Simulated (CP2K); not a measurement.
CP2K run on BaS3 (P1, 8 atoms in the cell): self-consistent single point.

Level of theory: CP2K 2026.2 with PBEsol, GPW, DZVP-MOLOPT-SR-GTH basis, GTH-PBE potentials (GTH_POTENTIALS).

The change in words: atoms moved at random. Reference geometry:
```
BaS3
1.0
    6.95196     0.00000     0.00000
    0.00000     6.95196     0.00000
    0.00000     0.00000     4.21601
Ba S
2 6
Direct
  0.50000   0.50000   0.00000
  0.00000   0.00000   0.00000
  0.67788   0.82212   0.47519
  0.82212   0.32212   0.52481
  0.32212   0.17788   0.47519
  0.17788   0.67788   0.52481
  0.50000   0.00000   0.21151
  0.00000   0.50000   0.78849
```

Reference input (self-consistent single point, DFT PBEsol, GPW, DZVP-MOLOPT-SR-GTH basis, GTH-PBE potentials (GTH_POTENTIALS)): CUTOFF = 500 Ry; REL_CUTOFF = 50 Ry; SMEAR/METHOD = FERMI_DIRAC; ELECTRONIC_TEMPERATURE = 580.23 K; KPOINTS/SCHEME = MONKHORST-PACK 3 3 5; XC_FUNCTIONAL = PBE:PBESOL; Ba/BASIS_SET = DZVP-MOLOPT-SR-GTH-q10; Ba/POTENTIAL = GTH-PBE-q10; S/BASIS_SET = DZVP-MOLOPT-SR-GTH-q6; S/POTENTIAL = GTH-PBE-q6; METHOD = GPW; EPS_DEFAULT = 1e-10. This run's input differs from it in these lines:

```diff
@@ -72,10 +72,10 @@
     &COORD
-      Ba       3.47598000     3.47598000     0.00000000
-      Ba       0.00000000     0.00000000     0.00000000
-      S        4.71259464     5.71534536     2.00340579
-      S        5.71534536     2.23936536     2.21260421
-      S        2.23936536     1.23661464     2.00340579
-      S        1.23661464     4.71259464     2.21260421
-      S        3.47598000     0.00000000     0.89172828
-      S        0.00000000     3.47598000     3.32428172
+      Ba       3.51089274     3.49055131     0.09420674
+      Ba      -0.00689634     0.01865906    -0.05191173
+      S        4.75949952     5.74754683     1.97584152
+      S        5.73849538     2.18203949     2.22117536
+      S        2.20071246     1.25005974     1.96545327
+      S        1.24179386     4.69725167     2.26830613
+      S        3.45563857    -0.01185309     0.86215718
+      S       -0.04425618     3.48162499     3.31279731
     &END COORD
```

Output (repeated stretches shortened):

```
 SCF WAVEFUNCTION OPTIMIZATION

  Step     Update method      Time    Convergence         Total energy    Change
     1 NoMix/Diag. 0.40E+00      -     1.80025575      -112.8690977435 -1.13E+02
     2 Broy./Diag. 0.40E+00      -     0.04636964      -112.2523135010  6.17E-01
     3 Broy./Diag. 0.40E+00      -     0.04344966      -112.1959480254  5.64E-02
     4 Broy./Diag. 0.40E+00      -     0.00803956      -112.2033493564 -7.40E-03
     5 Broy./Diag. 0.40E+00      -     0.00166877      -112.2184793290 -1.51E-02
     6 Broy./Diag. 0.40E+00      -     0.00256407      -112.2450075626 -2.65E-02
   [... 4 lines left out ...]
    11 Broy./Diag. 0.40E+00      -     0.00001762      -112.2570690768  3.62E-04
    12 Broy./Diag. 0.40E+00      -     0.00000684      -112.2570253059  4.38E-05
    13 Broy./Diag. 0.40E+00      -     0.00000103      -112.2570632332 -3.79E-05
    14 Broy./Diag. 0.40E+00      -     0.00000082      -112.2570783334 -1.51E-05
  *** SCF run converged in    14 steps ***

  Overlap energy of the core charge distribution:               0.00000000160873
  Self energy of the core charge distribution:               -249.55687399255257
  Core Hamiltonian energy:                                     52.89769896315428
  Hartree energy:                                             105.23958758782231
  Exchange-correlation energy:                                -20.83749087487802
  Electronic entropic energy:                                  -0.00000001850823
  Fermi energy:                                                 0.22655572075834

  Total energy:                                              -112.25707833335311
  Total energy (extrapolated to T->0):                       -112.25707832409900

                     Mulliken Population Analysis

   [... lines left out ...]

 STRESS| Analytical stress tensor [bar]
 STRESS|                        x                   y                   z
 STRESS|      x       -8.68607762042E+03   6.13571502938E+03   1.00987913499E+03
 STRESS|      y        6.13571502938E+03  -9.74232863863E+03  -9.85776267689E+02
 STRESS|      z        1.00987913499E+03  -9.85776267689E+02  -7.97863787930E+03
 STRESS| 1/3 Trace                                            -8.80234804612E+03
```

The run converged in 14 iterations. Against the reference run the free energy goes up by 5.9 meV/atom, the pressure goes from -1.07 to -0.88 GPa, the largest force goes from 0.347 to 0.704 eV/Å and the gap on the mesh goes from 1.329 to 1.217 eV.

The starting cell comes from a database of computed structures (which also holds hypothetical and non-ambient phases and stackings), without a prior relaxation at this level. For this run, on top of that: atoms moved at random. Values carry the incompleteness of an atom-centred basis. The potentials were made for another functional than the one used.
